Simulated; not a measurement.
## Response to strain in MgSe

Take MgSe in the rock salt structure (space group Fm-3m, No. 225; a = 5.450 Å) as the base. Axes: x, y, z lie along the cube axes.

Strains are applied to the cell and any free atomic positions relax.

The values are results of PBEsol (PAW, spin-orbit coupling left out), not measurements.

Notes on the quantities. pressure: mean of the normal stresses, compression positive.

| variant | smallest direct gap | gap character | pressure | band gap |
|---|---|---|---|---|
| base | 2.50 eV | – | 0.00 GPa | 1.78 eV |
| uniaxial strain ε_zz = −2.50 % | 2.63 eV | indirect, Γ → M | 1.82 GPa | 1.70 eV |
| uniaxial strain ε_zz = −2.00 % | 2.61 eV | indirect, Γ → M | 1.42 GPa | 1.71 eV |
| uniaxial strain ε_zz = −1.50 % | 2.58 eV | indirect, Γ → M | 1.04 GPa | 1.73 eV |
| uniaxial strain ε_zz = −1.00 % | 2.55 eV | indirect, Γ → M | 0.68 GPa | 1.74 eV |
| uniaxial strain ε_zz = −0.50 % | 2.53 eV | indirect, Γ → M | 0.33 GPa | 1.76 eV |
| uniaxial strain ε_zz = +1.50 % | 2.36 eV | indirect, Γ → X | -0.90 GPa | 1.68 eV |
| uniaxial strain ε_zz = +2.00 % | 2.31 eV | indirect, Γ → X | -1.18 GPa | 1.66 eV |
| uniaxial strain ε_zz = +2.50 % | 2.27 eV | indirect, Γ → X | -1.44 GPa | 1.63 eV |
| uniaxial strain ε_zz = +3.00 % | 2.22 eV | indirect, Γ → X | -1.69 GPa | 1.60 eV |

Stability against distortions was not tested. Labels are those of the standard path for the cell's own space group.
